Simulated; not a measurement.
Results of PBE (plane waves, PAW) for rutile ZnF2.

Numerical settings: plane-wave cutoff 500 eV, 6×6×1 k mesh (along the axes of the cell as run), gaussian smearing 0.02 eV, scalar-relativistic PAW data made under PBE.

Q: Predict the surface energy of the (101) face.

A: 
- surface energy of the (101) face = 0.48 J/m²

The slab of 36 atoms is relaxed and unreconstructed.

Cost on a shared machine: roughly 24 core-minutes.

The program is a quantum-chemistry and plane-wave code.
